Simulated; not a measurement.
Time series of an NVE run of composition GaGe15, cell Ga4Ge60, first heated far above this temperature, then brought to it [in the run: it was liquid; density 4.98 g/cm³]. Computed with PBE (plane waves, PAW). Free energies are counted from the first row's. On the run's last frame a denser k-mesh moved the forces by 0.100 eV/Å rms, the static pressure by 0.09 GPa and the free energy by 9 meV/atom, which is about how far such values are converged.

| t (fs) | F − F0 (eV) | E_kin (eV) | P (GPa) |
|---|---|---|---|
| 0.0 | 0.000 | 11.116 | 0.46 |
| 180.0 | -1.564 | 12.679 | -0.42 |
| 360.0 | -1.637 | 12.751 | -1.09 |
| 540.0 | 0.271 | 10.845 | -0.67 |
| 720.0 | -0.166 | 11.284 | -0.49 |
| 900.0 | -0.351 | 11.466 | -0.04 |
| 1080.0 | -0.347 | 11.463 | 0.73 |
| 1260.0 | -0.839 | 11.956 | -0.71 |
| 1440.0 | -1.635 | 12.750 | -0.35 |
| 1620.0 | -0.537 | 11.650 | -0.27 |
| 1800.0 | -1.055 | 12.169 | 0.24 |
| 1980.0 | -0.715 | 11.828 | 0.53 |
| 2160.0 | 0.024 | 11.093 | 0.40 |
| 2340.0 | -1.651 | 12.767 | -0.13 |
| 2520.0 | -0.151 | 11.265 | 0.59 |
| 2700.0 | -0.856 | 11.972 | 0.07 |
| 2880.0 | -0.964 | 12.079 | 0.04 |
| 3060.0 | -1.544 | 12.660 | -0.60 |
| 3240.0 | -0.375 | 11.488 | 0.67 |
| 3420.0 | -0.976 | 12.091 | -0.64 |
| 3600.0 | -1.107 | 12.219 | -0.10 |
| 3780.0 | -1.135 | 12.250 | 0.15 |
| 3960.0 | -1.500 | 12.615 | -0.22 |
| 4140.0 | -0.294 | 11.410 | 0.28 |
| 4320.0 | -1.337 | 12.451 | -0.51 |
| 4500.0 | -1.124 | 12.240 | 0.14 |
| 4680.0 | -1.593 | 12.706 | 0.15 |
| 4860.0 | -0.195 | 11.310 | 0.70 |
| 5040.0 | -1.438 | 12.551 | -0.33 |
| 5220.0 | -2.838 | 13.949 | -0.21 |
| 5400.0 | -0.245 | 11.359 | 0.35 |
| 5580.0 | 0.087 | 11.029 | 0.08 |
| 5760.0 | -2.117 | 13.231 | -0.61 |
| 5940.0 | -1.473 | 12.589 | -0.15 |

Question: Estimate the mean temperature and pressure of the run and judge its energy conservation.

Answer: With 3N − 3 = 189 degrees of freedom, T = 2⟨E_kin⟩/((3N − 3)k_B) = 1487 ± 4 K over all steps; mean pressure -0.09 ± 0.07 GPa; F + E_kin drifts by 0.00 meV/atom per ps, negligible against the kinetic energy of 189 meV/atom.
